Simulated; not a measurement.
## (MgSe)4/(ZnTe)5 zinc blende (111) superlattice on InP (MgSe held in this type, which need not be the stable form)

A (111) superlattice of 4 double layers of MgSe and 5 of ZnTe (both in the zinc blende type), in-plane lattice that of InP; the cell holds Mg4Se4Zn5Te5 (MgSe held in this type, which need not be the stable form). Offsets are the edge of ZnTe less that of MgSe. The stack is polar along (111): its two interfaces differ (Se–Zn and Te–Mg bonds), and electric fields inside the strained layers can tilt the bands and narrow the gap, so a single offset is only an approximate measure here.

The numbers are results of PBE (plane waves to 420 eV, PAW), not measurements. Spin–orbit coupling is left out; with elements this heavy it can move edges by tenths of an eV. Its k-point mesh 9×9×1, Fermi–Dirac width 0.01 eV.

The period is 32.22 Å, the in-plane lattice vector is 4.214 Å and the strain of bulk MgSe held on this lattice, in plane and along the normal comes out as -0.58 %, then +0.46 %. The strain of bulk ZnTe held on this lattice, in plane and along the normal comes out as -3.56 %, then +2.09 %. The PBE gap of the superlattice over the mesh and listed points off it is 0.62 eV and the valence offset, ZnTe less MgSe (PBE) is +1.62 eV.

```xyz
18
Lattice="4.2144 0.0000 0.0000 -2.1072 3.6497 0.0000 0.0000 0.0000 32.2152" Properties=species:S:1:pos:R:3 pbc="T T T"
Mg     0.0000     0.0000     0.1333
Se     0.0000     0.0000     2.7247
Mg     0.0000     2.4332     3.6080
Se     0.0000     2.4332     6.2008
Mg     2.1072     1.2166     7.0858
Se     2.1072     1.2166     9.6788
Mg     0.0000     0.0000    10.5604
Se     0.0000     0.0000    13.1628
Zn     0.0000     2.4332    13.9269
Te     0.0000     2.4332    16.5949
Zn     2.1072     1.2166    17.5732
Te     2.1072     1.2166    20.2314
Zn     0.0000     0.0000    21.2136
Te     0.0000     0.0000    23.8721
Zn     0.0000     2.4332    24.8553
Te     0.0000     2.4332    27.5130
Zn     2.1072     1.2166    28.4903
Te     2.1072     1.2166    31.1440
```
